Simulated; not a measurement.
MoS2 on WS2 (WS2 trigonal-prismatic (1H); MoS2 trigonal-prismatic (1H); with S of the lower layer towards S of the upper; facing atoms over hollows or bridges; layers strained to one cell), space group P3m1.

```yaml
crystal:
  lattice:
    - [3.15936, 0.00000, 0.00000]
    - [-1.57968, 2.73608, 0.00000]
    - [0.00000, 0.00000, 27.36000]
  atoms:
    - { symbol: S, position: [0.66667, 0.33333, 0.30327] }
    - { symbol: W, position: [0.33333, 0.66667, 0.36106] }
    - { symbol: S, position: [0.66667, 0.33333, 0.41885] }
    - { symbol: S, position: [0.00000, 0.00000, 0.58188] }
    - { symbol: Mo, position: [0.33333, 0.66667, 0.63931] }
    - { symbol: S, position: [0.00000, 0.00000, 0.69673] }
```

The numbers are results of PBE (plane waves to 420 eV, PAW), not measurements. Scalar-relativistic, without spin–orbit coupling; the runs are not spin-polarised; with elements this heavy it can move edges by tenths of an eV. Its k-point mesh 12×12×1, Fermi–Dirac width 0.01 eV. A dipole correction is on. The atoms were relaxed in a fixed cell without a dispersion term, which leaves the layers too far apart and their coupling at Γ too weak.

Question: List the levels next to the gap at Γ of this cell's own (folded) zone, from the top of the valence band (the table ends after a fixed count of bands, which can cut a degenerate set).

Answer: 
| band | E − E_v (eV) |
|---|---|
| v4 | -1.547 |
| v3 | -1.547 |
| v2 | -0.353 |
| v1 | -0.109 |
| c1 | 2.582 |
| c2 | 2.582 |
| c3 | 2.809 |
| c4 | 2.809 |
